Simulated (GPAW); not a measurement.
GPAW is run on Ba2SrIrO6 (R-3m, 10 atoms in the cell), and the run fails. The aim is a self-consistent single point with DFT PBEsol, plane waves, GPAW PAW datasets PBEsol (made by gpaw-setup).

Cell that was meant: a = 6.0117 Å, b = 6.0117 Å, c = 6.0117 Å, α = 60.48°, β = 60.48°, γ = 60.48°.

Part of the input:

```python
                                [0.000000, 0.000000, 0.000000]],
              pbc=True)

calc = GPAW(mode=PW(40),
            xc='PBEsol',
            kpts=monkhorst_pack((3, 3, 3)) + [0.5 / 3, 0.5 / 3, 0.5 / 3],
            occupations={'name': 'methfessel-paxton', 'width': 0.05, 'order': 0},
```

Output (repeated stretches shortened):

```
Input parameters:
  convergence: {density: 1e-05}
  kpts: [[-0.16666667 -0.16666667 -0.16666667],
         [-0.16666667 -0.16666667  0.16666667],
         [-0.16666667 -0.16666667  0.5       ],
         ...,
         [ 0.5         0.5        -0.16666667],
         [ 0.5         0.5         0.16666667],
         [ 0.5         0.5         0.5       ]]
   [... lines left out ...]
  External potential:
    NoExternalPotential

XC parameters: PBEsol with 2 nearest neighbor stencil

Number of atoms: 10
Number of atomic orbitals: 51
Number of bands in calculation: 56
Number of valence electrons: 81
Bands to converge: occupied

Density initialized from atomic densities
  51 bands from LCAO basis set
  5 bands from random numbers

Atomic positions and initial magnetic moments

Positions:
   0 Ir     0.000000    0.000000    7.336032    ( 0.0000,  0.0000,  0.0000)
   1 O     -0.000000    1.564475    8.407582    ( 0.0000,  0.0000,  0.0000)
   2 O     -1.354875   -0.782238    8.407582    ( 0.0000,  0.0000,  0.0000)
   3 O      1.354875   -0.782238    8.407582    ( 0.0000,  0.0000,  0.0000)
   4 O     -0.000000   -1.564475    6.264482    ( 0.0000,  0.0000,  0.0000)
   5 O     -1.354875    0.782238    6.264482    ( 0.0000,  0.0000,  0.0000)
   6 O      1.354875    0.782238    6.264482    ( 0.0000,  0.0000,  0.0000)
   7 Ba     0.000000    0.000000    3.675352    ( 0.0000,  0.0000,  0.0000)
   8 Ba     0.000000    0.000000   10.996712    ( 0.0000,  0.0000,  0.0000)
   9 Sr     0.000000    0.000000    0.000000    ( 0.0000,  0.0000,  0.0000)

Unit cell:
           periodic     x           y           z      points  spacing
  1. axis:    yes    3.027654    1.748017    4.890688     9     0.5487
  2. axis:    yes   -3.027654    1.748017    4.890688     9     0.5487
  3. axis:    yes    0.000000   -3.496034    4.890688     9     0.5487

  Lengths:   6.011745   6.011745   6.011745
  Angles:   60.479995  60.479995  60.479991

Effective grid spacing dv^(1/3) = 0.5972

Traceback (most recent call last):
   [... frames left out ...]
numpy.linalg.LinAlgError: The leading minor of order 87 of B is not positive definite. The factorization of B could not be completed and no eigenvalues or eigenvectors were computed.

The above exception was the direct cause of the following exception:

Traceback (most recent call last):
   [... frames left out ...]
ValueError: Too few plane waves or grid points
```

Q: From the messages shown, name the fault and mend the input.

A: The fault is the plane-wave cutoff. `PW` takes it in eV, and 40 eV leaves too few plane waves for the eigensolver with 56 bands. The number looks like one meant in rydberg or hartree. To fix it, give a cutoff in eV that is high enough for these datasets; the one below is a fresh choice, not a conversion of 40. The program stopped with an error.

An input that runs soundly differs in these lines (not the only fix; some lines may just follow from the change or write a value another way):
```diff
-calc = GPAW(mode=PW(40),
+calc = GPAW(mode=PW(900),
```

With that input, the run converged in 24 iterations: free energy E − TS (from the program's reference atoms) -70.0606 eV; Fermi level (on the code's own zero) 7.67 eV; largest force (vector length) 0.660 eV/Å (DFT PBEsol, plane waves, GPAW PAW datasets PBEsol (made by gpaw-setup)).

On the sound input: the starting cell comes from a database of published, mostly measured structures (it also holds non-ambient and calculated ones), without a prior relaxation at this level. Its lattice was rescaled by a random factor within 2.5 % of one. Spin polarisation is off; with an odd number of electrons in the cell that forces a metal, and a magnetic state may lie lower. Without a gap this mesh is coarse (it stands for a supercell whose shortest vector is 18 Å).
